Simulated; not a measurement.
The reference is MgTe in the zinc blende structure (space group F-43m, No. 216).

```yaml
crystal:
  lattice:
    - [0.00000, 3.25469, 3.25469]
    - [3.25469, 0.00000, 3.25469]
    - [3.25469, 3.25469, 0.00000]
  atoms:
    - { symbol: Mg, position: [0.00000, 0.00000, 0.00000] }
    - { symbol: Te, position: [0.25000, 0.25000, 0.25000] }
```

Cartesian axes are those of the cell as printed.

Method: PBE (plane waves to 420 eV, PAW, no SOC).

Strains are applied to the cell and any free atomic positions relax; under biaxial strain the out-of-plane vector relaxes too.

One change was made to it. Results:

```json
[
 {"quantity": "energy relative to the base (free energy F)", "base": "0 meV/atom", "after": "+2.1 meV/atom"},
 {"quantity": "pressure (mean of the normal stresses, compression positive)", "base": "-0.01 GPa", "after": "-0.51 GPa"},
 {"quantity": "band gap", "base": "2.33 eV", "after": "2.18 eV"},
 {"quantity": "valence-band top at Γ (three highest levels, from the VBM)", "base": "0.00, 0.00, 0.00 eV", "after": "0.00, -0.12, -0.12 eV"}
]
```

Q: Name the change that was made.
(A) biaxial strain +0.42 %, plane normal [111], relaxed out of plane
(B) biaxial strain −2.50 %, plane normal [111], relaxed out of plane
(C) biaxial strain +1.25 %, plane normal [111], relaxed out of plane
(D) biaxial strain −0.83 %, plane normal [111], relaxed out of plane
(E) biaxial strain +1.67 %, plane normal [111], relaxed out of plane

A: C, biaxial strain +1.25 %, plane normal [111], relaxed out of plane. For comparison, the band gap in the other runs: biaxial strain +1.67 %, plane normal [111], relaxed out of plane gives 2.13 eV; biaxial strain −0.83 %, plane normal [111], relaxed out of plane gives 2.34 eV; biaxial strain +0.42 %, plane normal [111], relaxed out of plane gives 2.28 eV; biaxial strain −2.50 %, plane normal [111], relaxed out of plane gives 2.33 eV.

With Te present, leaving out spin-orbit coupling can change the band edges. Stability against distortions was not tested.

The program is a first-principles code.
